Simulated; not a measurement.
Point defect Al on the Mg site in rock-salt MgO

Calculation: PBE, PAW (plane waves to 420 eV). Cell: 64 sites, 2×2×2; final energies on a 2×2×2 shifted mesh. Site at the start: the Mg site. Finite-size correction: monopole term and site-potential alignment. Dielectric constants: PBE linear response of the host. Host gap at this level: 4.46 eV. Finite-size and sampling errors can reach tenths of an eV here. Levels are measured in PBE's own, too narrow, gap. Spin–orbit coupling is left out. Each state is the lowest found from its start.

Formation energies E_f are given with the Fermi level at the valence-band maximum. Chemical conditions: Mg-rich (Δμ(Mg) = 0.00 eV, Δμ(Al) = -0.050 eV, bounded by Mg17Al12 (I-43m); only phases computed here count, gases as isolated molecules at 0 K); O-rich (Δμ(Mg) = -5.37 eV, Δμ(Al) = -7.45 eV, bounded by corundum; only phases computed here count, gases as isolated molecules at 0 K). Reference phases: Al: fcc Al, Mg: hcp Mg.

| charge | moment (μB) | point group | largest move off a lattice site (Å) | image correction with alignment (eV) | E_f, Mg-rich (eV) | E_f, O-rich (eV) |
|---|---|---|---|---|---|---|
| +1 | not spin-polarised | Oh | 0.13 | 0.16 | -2.42 | -0.40 |
| 0* | fractional | – | 0.13 | – | – | – |
| −1* | not spin-polarised | Oh | 0.13 | – | – | – |

* At this level the carrier isn't localised at the defect: at charge 0 electrons occupy the conduction band; at charge −1 electrons occupy the conduction band. Such a state is shallow or no state of the defect, and this cell gives it no level.

Point groups are those of the whole cell at tolerances of 0.03 and 0.1 Å ("near" where only the looser one holds); none is given for unsettled states.

Flagged in the runs: a doubtful potential alignment.

All states together cost around 40 core-minutes (rough).
